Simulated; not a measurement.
Response to strain in Si

Consider Si in the diamond structure (space group Fd-3m, No. 227).

```
Si
1.0
    0.00000     2.73515     2.73515
    2.73515     0.00000     2.73515
    2.73515     2.73515     0.00000
Si
2
Direct
  0.00000   0.00000   0.00000
  0.25000   0.25000   0.25000
```

Cartesian axes are those of the cell as printed.

Strains are applied to the cell and any free atomic positions relax; under biaxial strain the out-of-plane vector relaxes too.

Computed with PBE, spin-orbit coupling left out.

Notes on the quantities. in-plane stress: mean in-plane stress (compression positive).

```tsv
change	electron mass	band gap	volume per atom	in-plane stress
base	0.94 mₑ along k, 0.20 mₑ across (off the special points)	0.61 eV	20.46 Å³	–
biaxial strain −3.00 %, plane normal [001], relaxed out of plane	0.92 mₑ along k, 0.20 mₑ across (off the special points)	0.26 eV	19.68 Å³	+5.5 GPa
biaxial strain −2.50 %, plane normal [001], relaxed out of plane	0.92 mₑ along k, 0.20 mₑ across (off the special points)	0.32 eV	19.81 Å³	+4.5 GPa
biaxial strain −2.00 %, plane normal [001], relaxed out of plane	0.92 mₑ along k, 0.20 mₑ across (off the special points)	0.38 eV	19.94 Å³	+3.6 GPa
biaxial strain −1.50 %, plane normal [001], relaxed out of plane	0.93 mₑ along k, 0.20 mₑ across (off the special points)	0.44 eV	20.07 Å³	+2.6 GPa
biaxial strain −1.00 %, plane normal [001], relaxed out of plane	0.93 mₑ along k, 0.20 mₑ across (off the special points)	0.50 eV	20.20 Å³	+1.7 GPa
biaxial strain −0.50 %, plane normal [001], relaxed out of plane	0.92 mₑ along k, 0.20 mₑ across (off the special points)	0.56 eV	20.33 Å³	+0.8 GPa
biaxial strain +2.00 %, plane normal [001], relaxed out of plane	0.95 mₑ along k, 0.20 mₑ across (off the special points)	0.30 eV	20.97 Å³	-3.1 GPa
biaxial strain +2.50 %, plane normal [001], relaxed out of plane	0.95 mₑ along k, 0.20 mₑ across (off the special points)	0.22 eV	21.09 Å³	-3.9 GPa
biaxial strain +3.00 %, plane normal [001], relaxed out of plane	0.94 mₑ along k, 0.20 mₑ across (off the special points)	0.15 eV	21.22 Å³	-4.6 GPa
```

Masses are band curvatures over ±0.01 Å⁻¹ around the edge. Along k means along the line from Γ to the band edge. Whether these cells are dynamically stable was not tested. A zero or small gap of Si under biaxial strain −3.00 %, plane normal [001], relaxed out of plane, Si under biaxial strain +2.00 %, plane normal [001], relaxed out of plane, Si under biaxial strain +2.50 %, plane normal [001], relaxed out of plane and Si under biaxial strain +3.00 %, plane normal [001], relaxed out of plane can be the functional's error rather than a property of the material. k-point labels follow each cell's own Brillouin zone.
